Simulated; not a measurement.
Symmetric slabs, relaxed from ideal cuts in 1x1 cells, of group IV semiconductors: surface energy (J/m²) by functional, in the program (plane waves, PAW). All structures are PBE's; the other columns are single points with references at the same level. No spin-orbit coupling, Hubbard U or dispersion. A star marks a polymorph or high-symmetry phase that is not the 0 K ground state; diamond goes without one, though it is metastable against graphite. The rows are a random draw from the class, without slabs that broke up, higher cuts of a face and adsorbates that left their site.

| system | PBE (J/m²) | r2SCAN (J/m²) |
|---|---|---|
| diamond (311), ideal cut with outer spacing 0.81 Å | 6.78 | 7.33 |
| diamond (221), ideal cut with outer spacing 0.30 Å | 4.66 | 5.13 |
| diamond (100), ideal cut with outer spacing 0.89 Å | 8.46 | 9.00 |
| 2H silicon carbide* (11-20) (cut with 2 C + 2 Si on top), ideal cut with outer spacing 1.55 Å | 2.58 | 2.81 |
| silicon (320), ideal cut with outer spacing 0.38 Å | 1.45 | 1.68 |
| 4H silicon carbide (10-10) (cut with C + Si on top), ideal cut with outer spacing 0.89 Å | 2.86 | 3.15 |
| diamond (332), ideal cut with outer spacing 0.38 Å | 6.55 | ? |
| diamond (320), ideal cut with outer spacing 0.25 Å | 5.58 | 6.02 |

Problem. Fit a straight line y = a·x + b by least squares to the 7 complete rows (x: PBE (J/m²); y: r2SCAN (J/m²)).

Solution. the means are x̄ = 4.6243 and ȳ = 5.0171; Σ(x − x̄)² = 37.642 and Σ(x − x̄)(y − ȳ) = 39.625, so a = 1.053 and b = ȳ − a·x̄ = 0.149. The largest residual is 0.075.

Problem. What does the line predict for the withheld row, diamond (332), ideal cut with outer spacing 0.38 Å, and what did the calculation give?

Solution. the line gives 7.04; the calculation gave 7.07, a miss of 0.03, of the size of the fitted rows' scatter and rounding.

The program is a code for electronic structure.
